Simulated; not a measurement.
Start of a relaxation of tetragonal indium (1 0 0) on cubic CsPbBr3 (1 1 0) (film strained to the substrate, started from cuts of the bulks and a machine-learned relaxation; slabs Cs3Pb3Br11 and In18, which can lie off the formulas), prepared with a machine-learned potential:

```yaml
crystal:
  lattice:
    - [6.00000, 0.00000, 0.00107]
    - [-6.00000, 8.48528, -0.04786]
    - [-4.49609, 2.68302, 24.66281]
  atoms:
    - { symbol: Cs, position: [0.71423, 0.63581, 0.13740] }
    - { symbol: Pb, position: [0.71634, 0.12408, 0.11338] }
    - { symbol: Br, position: [0.40437, 0.84934, 0.04534] }
    - { symbol: Br, position: [0.09016, 0.40169, 0.03722] }
    - { symbol: Br, position: [0.19197, 0.08306, 0.13065] }
    - { symbol: Cs, position: [0.28896, 0.05708, 0.28833] }
    - { symbol: Pb, position: [0.28074, 0.57135, 0.29232] }
    - { symbol: Br, position: [0.00180, 0.37021, 0.19740] }
    - { symbol: Br, position: [0.53501, 0.86598, 0.21093] }
    - { symbol: Br, position: [0.79289, 0.58535, 0.28964] }
    - { symbol: Cs, position: [0.87620, 0.53857, 0.44450] }
    - { symbol: Pb, position: [0.87444, 0.01957, 0.47059] }
    - { symbol: Br, position: [0.59184, 0.82351, 0.37378] }
    - { symbol: Br, position: [0.11589, 0.32762, 0.39294] }
    - { symbol: Br, position: [0.36212, 0.01765, 0.45802] }
    - { symbol: Br, position: [0.15648, 0.24760, 0.55855] }
    - { symbol: Br, position: [0.68523, 0.70614, 0.53966] }
    - { symbol: In, position: [0.57188, 0.67897, 0.67985] }
    - { symbol: In, position: [0.63427, 0.39531, 0.69077] }
    - { symbol: In, position: [0.61245, 0.00286, 0.67127] }
    - { symbol: In, position: [0.07617, 0.69968, 0.62631] }
    - { symbol: In, position: [0.03250, 0.36650, 0.64965] }
    - { symbol: In, position: [0.12411, 0.01863, 0.65061] }
    - { symbol: In, position: [0.68213, 0.66243, 0.81064] }
    - { symbol: In, position: [0.74838, 0.34372, 0.81959] }
    - { symbol: In, position: [0.68882, 0.99797, 0.81356] }
    - { symbol: In, position: [0.20479, 0.69755, 0.76753] }
    - { symbol: In, position: [0.17499, 0.32755, 0.77903] }
    - { symbol: In, position: [0.17603, 0.01765, 0.77193] }
    - { symbol: In, position: [0.66053, 0.62964, 0.93097] }
    - { symbol: In, position: [0.69243, 0.27203, 0.94606] }
    - { symbol: In, position: [0.76511, 0.94538, 0.95909] }
    - { symbol: In, position: [0.17643, 0.64904, 0.89750] }
    - { symbol: In, position: [0.18378, 0.26955, 0.91278] }
    - { symbol: In, position: [0.22027, 0.95946, 0.90251] }
```

The numbers are results of PBE (plane waves to 420 eV, PAW), not measurements. Scalar-relativistic, without spin–orbit coupling; the runs are not spin-polarised. Its k-point mesh 6×4×1, Fermi–Dirac width 0.05 eV.

Held fixed: cell quantities a, b, gamma; free forces relaxed under 0.04 eV/Å.

What does it relax into, and how much energy is released?

The energy falls by 1.267 eV, and the end has space group P1.

```yaml
crystal:
  lattice:
    - [5.99883, -0.00060, 0.11850]
    - [-6.00062, 8.48496, 0.01442]
    - [-4.01293, 3.20990, 25.37242]
  atoms:
    - { symbol: Cs, position: [0.77154, 0.56810, 0.13905] }
    - { symbol: Pb, position: [0.78981, 0.09327, 0.12794] }
    - { symbol: Br, position: [0.56825, 0.87946, 0.04365] }
    - { symbol: Br, position: [0.01861, 0.39978, 0.05189] }
    - { symbol: Br, position: [0.30738, 0.10379, 0.14048] }
    - { symbol: Cs, position: [0.31528, 0.01766, 0.29266] }
    - { symbol: Pb, position: [0.31943, 0.52420, 0.29470] }
    - { symbol: Br, position: [0.01938, 0.25995, 0.22778] }
    - { symbol: Br, position: [0.49775, 0.76458, 0.19638] }
    - { symbol: Br, position: [0.82593, 0.53102, 0.29397] }
    - { symbol: Cs, position: [0.87401, 0.49653, 0.44599] }
    - { symbol: Pb, position: [0.85664, 0.96063, 0.46131] }
    - { symbol: Br, position: [0.62921, 0.78994, 0.36358] }
    - { symbol: Br, position: [0.14230, 0.28971, 0.39512] }
    - { symbol: Br, position: [0.34033, 0.94899, 0.44990] }
    - { symbol: Br, position: [0.10143, 0.17101, 0.54855] }
    - { symbol: Br, position: [0.62177, 0.65074, 0.53749] }
    - { symbol: In, position: [0.59409, 0.70467, 0.69366] }
    - { symbol: In, position: [0.59050, 0.35632, 0.69541] }
    - { symbol: In, position: [0.68865, 0.04992, 0.68981] }
    - { symbol: In, position: [0.04067, 0.69153, 0.62923] }
    - { symbol: In, position: [0.13666, 0.40925, 0.63049] }
    - { symbol: In, position: [0.14848, 0.01700, 0.64787] }
    - { symbol: In, position: [0.65579, 0.67510, 0.81656] }
    - { symbol: In, position: [0.64073, 0.35460, 0.82070] }
    - { symbol: In, position: [0.65938, 0.99467, 0.81710] }
    - { symbol: In, position: [0.13696, 0.69296, 0.76025] }
    - { symbol: In, position: [0.10364, 0.35134, 0.76305] }
    - { symbol: In, position: [0.17611, 0.02519, 0.77517] }
    - { symbol: In, position: [0.66568, 0.71590, 0.94080] }
    - { symbol: In, position: [0.70615, 0.39778, 0.95166] }
    - { symbol: In, position: [0.66336, 0.06021, 0.94136] }
    - { symbol: In, position: [0.16441, 0.73651, 0.89021] }
    - { symbol: In, position: [0.16450, 0.39992, 0.88823] }
    - { symbol: In, position: [0.16894, 0.07632, 0.89828] }
```
